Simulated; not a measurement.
Start from BeS in the zinc blende structure (space group F-43m, No. 216; a = 4.8760 Å). Axes: x, y, z lie along the cube axes.

Computed with PBE, no SOC.

For the base:

The smallest direct gap is 5.61 eV. The band gap is 3.15 eV and the valence-band top at Γ is 0.00, 0.00, 0.00 eV.

One thing is altered: strain tensor (xx, yy, zz, yz, xz, xy) = (−1.33, +1.92, −0.66, +0.94, +0.18, −0.88) %, atoms relaxed at fixed cell.

### Question
What happens to the stress, smallest direct gap, band gap and valence-band top at Γ?

### Answer
The stress (xx, yy, zz, yz, xz, xy; compression positive) is (1.39, -1.81, 0.80, -1.49, -0.31, 1.43) GPa; the smallest direct gap falls by 0.28 eV, from 5.61 eV to 5.33 eV; the band gap drops by 0.215 eV, from 3.15 eV to 2.93 eV; the valence-band top at Γ (three highest levels, from the VBM) becomes 0.00, -0.07, -0.25 eV (base: 0.00, 0.00, 0.00 eV).

Whether these cells are dynamically stable was not tested.
